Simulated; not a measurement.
The band gap in a series of structures.

Cell A: HfO2 (P2₁/c), 12 atoms in the cell, k-point mesh 8×8×8 on the run's own vectors.
```
CELL_PARAMETERS angstrom
      5.16189     0.00000    -0.00526
      0.00000     5.21221     0.00000
     -0.89318     0.00000     5.27783
ATOMIC_POSITIONS crystal
  Hf 0.27574 0.45712 0.70839
  Hf 0.72426 0.54288 0.29161
  Hf 0.72426 0.95712 0.79161
  Hf 0.27574 0.04288 0.20839
  O  0.44918 0.74282 0.97664
  O  0.55082 0.25718 0.02336
  O  0.55082 0.24282 0.52336
  O  0.44918 0.75718 0.47664
  O  0.06709 0.32854 0.34853
  O  0.93291 0.67146 0.65147
  O  0.93291 0.82854 0.15147
  O  0.06709 0.17146 0.84853
```

Cell B: HfO2 (Pbca), 24 atoms in the cell; this is a cell whose start was taken from, or built on, an entry of a structure database, and that this text hasn't matched to a measured one, k-point mesh 7×7×4 on the run's own vectors.
```
HfO2
1.0
   -5.10582     0.00000     0.00000
    0.00000     0.00000    -5.26910
    0.00000   -10.09475     0.00000
Hf O
8 16
Direct
  0.24607   0.53557   0.88432
  0.75393   0.46443   0.11568
  0.25393   0.03557   0.11568
  0.74607   0.96443   0.88432
  0.74607   0.46443   0.61568
  0.25393   0.53557   0.38432
  0.75393   0.96443   0.38432
  0.24607   0.03557   0.61568
  0.00246   0.73853   0.52249
  0.99754   0.26147   0.47751
  0.49754   0.23853   0.47751
  0.50246   0.76147   0.52249
  0.50246   0.26147   0.97751
  0.49754   0.73853   0.02249
  0.99754   0.76147   0.02249
  0.00246   0.23853   0.97751
  0.37525   0.37286   0.71093
  0.62475   0.62714   0.28907
  0.12475   0.87286   0.28907
  0.87525   0.12714   0.71093
  0.87525   0.62714   0.78907
  0.12475   0.37286   0.21093
  0.62475   0.12714   0.21093
  0.37525   0.87286   0.78907
```

Cell C: HfO2 (P4₂/nmc), 6 atoms in the cell, k-point mesh 10×10×8 on the run's own vectors.
```yaml
crystal:
  lattice:
    - [3.60478, 0.00000, 0.00000]
    - [0.00000, 3.60478, 0.00000]
    - [0.00000, 0.00000, 5.26483]
  atoms:
    - { symbol: Hf, position: [0.50000, 0.50000, 0.50000] }
    - { symbol: Hf, position: [0.00000, 0.00000, 0.00000] }
    - { symbol: O, position: [0.00000, 0.50000, 0.69325] }
    - { symbol: O, position: [0.00000, 0.50000, 0.19325] }
    - { symbol: O, position: [0.50000, 0.00000, 0.80675] }
    - { symbol: O, position: [0.50000, 0.00000, 0.30675] }
```

Computed with an electronic-structure code (plane waves, PAW), its PAW set soft_1, cutoff 500 eV. The structures are at rest with PBE; other levels are single points on them. Neutral cells; Fermi-Dirac smearing of at most 0.05 eV in the solids, energies taken to zero width. The lattices are those relaxed with PBE, so at other levels the solids can be strained. Larger cells are relaxed from a start prepared with the learned potential CHGNet, on a coarser mesh till forces fall under 0.03 eV/Å, which some starts already meet. The structures are the rest points that the relaxations reached, not proven lowest. Spin-orbit coupling is left out. A dispersion term ran beside these levels; it doesn't touch the electrons. Gaps are highest filled to lowest empty Kohn-Sham level on the run's k-point mesh, states of defects and surfaces included; edges off the mesh make the true gap smaller, and under 0.08 eV counts as none; a gap is called direct where the least direct separation is within 0.02 eV of it.

Predict the band gap (eV) of each cell with r2SCAN.


```json
[
 {"cell": "A", "r2SCAN": "4.54 (indirect)"},
 {"cell": "B", "r2SCAN": "4.76"},
 {"cell": "C", "r2SCAN": "5.20 (indirect)"}
]
```

With r2SCAN the value is lowest for A and highest for C.

The program is a first-principles code.
